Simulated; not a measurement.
**Worked sum: surface energy of the W(100) slab, the mean of its two faces**

Subject: the surface energy of the W(100) slab, the mean of its two faces. Reaction: 11 W (bcc) → cell A.

A: a slab of W (bcc, Im-3m) cut along (100), 11 atoms, square cell of 3.18 Å (10.1 Å²), symmetry P4/mmm within 0.02 Å, 15.6 Å thick under 16 Å of vacuum, in-plane vectors held at the crystal's; planes from bottom to top: W × 11; all atoms within 0.5 Å of the crystal's sites, in a cell too small to show a reconstruction; spin state with PBE: run without spin.

The program with PAW potentials; structures come from PBE relaxations, nuclei static, no net charge. The program runs with its PAW set soft_1. Other levels take these structures. The lattices are those relaxed with PBE, so at other levels the solids can be strained, which adds to the spread. A dispersion term (D3(BJ), or D4 for r2SCAN) was computed beside these levels and is taken off wherever the name lacks it. Space groups of crystals are read within 0.01 Å. The runs are scalar-relativistic, without spin-orbit coupling.

Total energies of the cells in eV, at zero smearing width. They compare only within one column; the weights balance every element.

| cell | atoms | weight | r2SCAN | r2SCAN+D4 |
|---|---|---|---|---|
| A: W(100) slab | 11 | +1 | -114375.26233 | -114377.28755 |
| W (bcc) | 1 | −11 | -10398.25431 | -10398.47009 |

r2SCAN: (-114375.26233) − 11 × (-10398.25431) = 5.5351 eV; dividing by 2 × 10.137 Å² and converting at 16.022 J/m² per eV/Å² gives 4.37 J/m².

r2SCAN+D4: (-114377.28755) − 11 × (-10398.47009) = 5.8835 eV; dividing by 2 × 10.137 Å² and converting at 16.022 J/m² per eV/Å² gives 4.65 J/m².
